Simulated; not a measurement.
Functionals compared on the (0001) surface of WC-type MoN in its 1x1 cell (cut with top plane Mo, bottom plane N), outermost plane spacing 1.43 Å in the ideal cut, in the program (plane waves, PAW). The structure was relaxed with PBE; the other rows are single points on it, each with its references at the same level. Cutoff 420 eV. The surface energy is the mean of two unlike faces.

Set-up: 8 atoms, Mo4N4, 10.0 Å thick at the start (thin: gaps and levels are the slab's own); mesh 15x15x1; 0.1 eV smearing; dipole correction on; all atoms relaxed; start symmetry kept, larger cells not searched; no spin, no spin-orbit, no U. These notes are the PBE run's.

```json
[
 {"functional": "PBE", "surface energy (J/m²)": "2.18", "work function of the top face (eV)": "4.85", "rough cost of the single point": "–"},
 {"functional": "LDA", "surface energy (J/m²)": "2.81", "work function of the top face (eV)": "5.15", "rough cost of the single point": "about 15 core-seconds (a rough figure)"},
 {"functional": "PBEsol", "surface energy (J/m²)": "___", "work function of the top face (eV)": "___", "rough cost of the single point": "about 14 core-seconds (a rough figure)"},
 {"functional": "RPBE", "surface energy (J/m²)": "1.90", "work function of the top face (eV)": "4.68", "rough cost of the single point": "around 12 core-seconds (rough)"}
]
```

Problem. What belongs in the gaps?

Solution. 
- PBEsol, surface energy (J/m²): 2.56
- PBEsol, work function of the top face (eV): 4.95

The program is a first-principles code.
